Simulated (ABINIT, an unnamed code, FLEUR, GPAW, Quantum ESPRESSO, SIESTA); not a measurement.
## Code comparison for AlV2C (P6_3/mmc, 8 atoms in the cell)

Self-consistent single point.

```
CELL_PARAMETERS angstrom
      2.87489     0.00000     0.00000
     -1.43745     2.48973     0.00000
      0.00000     0.00000    13.04716
ATOMIC_POSITIONS crystal
  Al 0.33333 0.66667 0.25000
  Al 0.66667 0.33333 0.75000
  V  0.33333 0.66667 0.58638
  V  0.66667 0.33333 0.41362
  V  0.66667 0.33333 0.08638
  V  0.33333 0.66667 0.91362
  C  0.00000 0.00000 0.00000
  C  0.00000 0.00000 0.50000
```

All programs got the same cell, k-point mesh and kind of occupations (in the unnamed code's words: kpoints.mp_grid.grid = 11 11 2; scf.occupations.method = fermi_dirac; scf.occupations.width = 0.0073 Ry); potentials, basis and cutoffs are each program's usual ones.

| code | model | pressure (GPa) | largest force (eV/Å) | k-points | cutoff |
|---|---|---|---|---|---|
| GPAW | PBE, GPAW PAW datasets PBE (gpaw-data 1.0.1) | – | 0.080 | 32 | 950 eV |
| Quantum ESPRESSO | PBE, GBRV 1.5 ultrasoft (PBE) pseudopotentials | 4.77 | 0.091 | 32 | 50 Ry |
| unnamed code | PBE, PAW files | 4.68 | 0.082 | 32 | 30.9 Ry |
| SIESTA | GGA PBE, numerical atomic orbitals TZP, PseudoDojo PBE standard norm-conserving potentials (rewritten from UPF to PSML) | 4.18 | 0.062 | 127 | grid 400 Ry |
| FLEUR | PBE, all-electron FLAPW (FLEUR), scalar-relativistic valence | – | 0.096 | 32 | Kmax 4.7 1/bohr |
| ABINIT | PBE, norm-conserving pseudopotentials (PseudoDojo nc-sr-05 PBE standard) | 4.91 | 0.065 | 32 | 42 Ha |

A dash marks a value that a program does not give, or that is left out as unsure.

The spread over the programs that give each value: pressure within 0.73 GPa; size of the largest force within 0.034 eV/Å, whatever its direction.

The starting cell comes from a database of computed structures (which also holds hypothetical and non-ambient phases and stackings), without a prior relaxation at this level. Its lattice was rescaled by a random factor within 2.5 % of one. On the unnamed code's run: Spin polarisation is off. In the base run, with a pressure of about 5 GPa the cell is away from its equilibrium volume at this level.

Question: Why do the programs differ, and what cannot be compared?

Answer: Differences of this kind can come from the potentials, where these differ, and from what each basis and cutoff leave unconverged. The zero of total energies and Fermi levels follows the potentials and each program's conventions, so they are not compared here. SIESTA uses small atom-centred bases, whose incompleteness enters pressures, forces and empty levels differently from a plane-wave cutoff. FLEUR treats all electrons, but the usual bases taken here (sphere radii, linearisation, local orbitals, empty states) were not tested for convergence, so the values are no reference for the others. The unnamed code's pressure is given at a fixed set of plane waves, as the other plane-wave codes print theirs; with its correction for the finite basis it is 4.94 GPa (the shift of 0.26 GPa shows how far the cutoff is from converged). The unnamed code's smearing width was typed in Ry to four decimals, so it matches the others to a few per cent. The pressure of GPAW is left out: its cutoff lies under the one at which its stress was checked. The programs reduce the same mesh by symmetry to different extents, which changes the work and not the result. GPAW's forces on the V atoms point the opposite way to those of the unnamed code and ABINIT, so its force vectors lie 0.154 eV/Å from the median of the plane-wave programs. The similar size of its largest force in the table is therefore no agreement.

Keys are those of the unnamed code.
